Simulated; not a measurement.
```yaml
crystal:
  lattice:
    - [3.94120, 0.00000, 0.00000]
    - [0.00000, 3.94120, 0.00000]
    - [0.00000, 0.00000, 22.82018]
  atoms:
    - { symbol: Ba, position: [0.00000, 0.00000, 0.00271] }
    - { symbol: O, position: [0.50000, 0.50000, 0.00612] }
    - { symbol: Ba, position: [0.50000, 0.50000, 0.12500] }
    - { symbol: O, position: [0.00000, 0.00000, 0.12500] }
    - { symbol: Ba, position: [0.00000, 0.00000, 0.24729] }
    - { symbol: O, position: [0.50000, 0.50000, 0.24388] }
    - { symbol: Ag, position: [0.50000, 0.50000, 0.34913] }
    - { symbol: Cl, position: [0.00000, 0.00000, 0.37952] }
    - { symbol: Ag, position: [0.00000, 0.00000, 0.50380] }
    - { symbol: Cl, position: [0.50000, 0.50000, 0.49912] }
    - { symbol: Ag, position: [0.50000, 0.50000, 0.62500] }
    - { symbol: Cl, position: [0.00000, 0.00000, 0.62500] }
    - { symbol: Ag, position: [0.00000, 0.00000, 0.74620] }
    - { symbol: Cl, position: [0.50000, 0.50000, 0.75088] }
    - { symbol: Ag, position: [0.50000, 0.50000, 0.90087] }
    - { symbol: Cl, position: [0.00000, 0.00000, 0.87048] }
```

Computed with PBE (plane waves to 420 eV, PAW). Spin–orbit coupling is left out; PBE gaps are too small against experiment. Its k-point mesh 6×6×1, Fermi–Dirac width 0.01 eV.

Task: This cell holds two materials in layers. Name them, and give its gap.

Result: A (001) superlattice of 3 layers of BaO and 5 of AgCl (both in the rock salt type), in-plane lattice that of BaO; the cell holds Ba3O3Ag5Cl5.
- strain of bulk AgCl held on this lattice, in plane and along the normal = -0.68 %, then +0.97 %
- PBE gap of the superlattice over the mesh and listed points off it = 0.61 eV
